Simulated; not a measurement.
Take YTaN$_{3}$ (space group R3c, No. 161; a = 5.6324 Å, c = 14.2201 Å (hexagonal axes); weakly magnetic (sensitive to the mesh)) as the base.

(Hypothetical crystal, made by putting these elements on the sites of a known structure type. Cell as relaxed with PBE.)

Levels (PAW): PBE (420 eV, spin-orbit coupling left out); PBEsol (420 eV, no spin-orbit coupling).

Each level relaxes its own structure.

| quantity | PBE | PBEsol |
|---|---|---|
| volume per atom | 13.02 Å³ | 12.60 Å³ |
| lattice parameter a | 5.632 Å | 5.593 Å |
| lattice parameter c | 14.220 Å | 13.952 Å |
| band gap | zero | zero |
| magnetic state | weakly magnetic (sensitive to the mesh) | not spin-polarised |
| largest site moment | 0.24 μB | not computed (run without spin) |

PBE's volume per atom lies 0.426 Å³ above PBEsol's (3.4 %); PBE's lattice parameter a lies 0.0397 Å above PBEsol's (0.7 %); PBE's lattice parameter c lies 0.2685 Å above PBEsol's (1.9 %); the two agree on the band gap. Their magnetic states can't be compared, since PBEsol was run without spin, and part of the differences in the cell may come from that. Neither level is exact; PBEsol is the comparison here, not a measurement.

Other magnetic orders were not ruled out. Whether these cells are dynamically stable was not tested. Spin-polarised in the final run: PBE base; the other runs are not.
